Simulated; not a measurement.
Effect of biaxial strain +2.47 %, plane normal [001], relaxed out of plane on Pd

The reference is Pd in the fcc (Cu type) structure (space group Fm-3m, No. 225; a = 3.876 Å). Axes: x, y, z lie along the cube axes.

The change: biaxial strain +2.47 %, plane normal [001], relaxed out of plane (Cartesian); in-plane vectors clamped, the third vector and the atoms free.

All numbers come from PBEsol/PAW, without spin-orbit coupling. Γ-centred 21×21×21 mesh, Fermi–Dirac width 0.05 eV.

* **Volume per atom**: 14.70 Å³ (base 14.55 Å³)
* **Space group**: I4/mmm (No. 139) (base Fm-3m (No. 225))
* **Shortest interatomic distance**: 2.724 Å (base 2.741 Å)
* **Energy relative to the base (free energy F)**: +6.9 meV/atom
* **Pressure (mean of the normal stresses, compression positive)**: -1.8 GPa (base 0.0 GPa)
* **Band gap**: zero (base zero)
* **Out-of-plane strain**: -3.80 % (rough)
* **Mean in-plane stress (compression positive)**: -2.7 GPa (rough)

Cost of the whole job for the changed cell (relaxation, final SCF and bands): very roughly 29 core-seconds.

Without a gap, meshes like the base's 21×21×21 leave anisotropic stresses uncertain by several tenths of a GPa, and small strain energies with them. No phonon test of stability was made. The final runs are not spin-polarised.
